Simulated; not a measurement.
## KCl, response to strain

Take KCl in the rock salt structure (space group Fm-3m, No. 225; a = 6.381 Å) as the base.

Strains are applied to the cell and any free atomic positions relax.

All numbers come from plane-wave PAW DFT at the PBE level (unnamed code 420 eV), spin-orbit coupling left out.

Notes on the quantities. energy relative to the base: free energy F.

```csv
variant,volume per atom,band gap,width of the top valence band,energy relative to the base
base,32.48 Å³,5.05 eV,0.45 eV,0 meV/atom
isotropic strain −3.00 %,29.65 Å³,5.37 eV,0.50 eV,+15 meV/atom
isotropic strain −2.50 %,30.11 Å³,5.31 eV,0.49 eV,+10 meV/atom
isotropic strain −1.00 %,31.52 Å³,5.15 eV,0.47 eV,+1.6 meV/atom
isotropic strain −0.50 %,32.00 Å³,5.10 eV,0.46 eV,+0.4 meV/atom
isotropic strain +0.50 %,32.97 Å³,5.00 eV,0.44 eV,+0.4 meV/atom
isotropic strain +1.00 %,33.47 Å³,4.95 eV,0.42 eV,+1.4 meV/atom
isotropic strain +1.50 %,33.97 Å³,…,…,…
isotropic strain +2.00 %,34.47 Å³,4.86 eV,0.40 eV,+5.5 meV/atom
isotropic strain +3.00 %,35.50 Å³,4.77 eV,0.38 eV,+12 meV/atom
```

Problem. Some entries are withheld; estimate them.

Solution. 
- isotropic strain +1.50 %, band gap: 4.90 eV
- isotropic strain +1.50 %, width of the top valence band: 0.41 eV
- isotropic strain +1.50 %, energy relative to the base: +3.1 meV/atom

Stability against distortions was not tested.
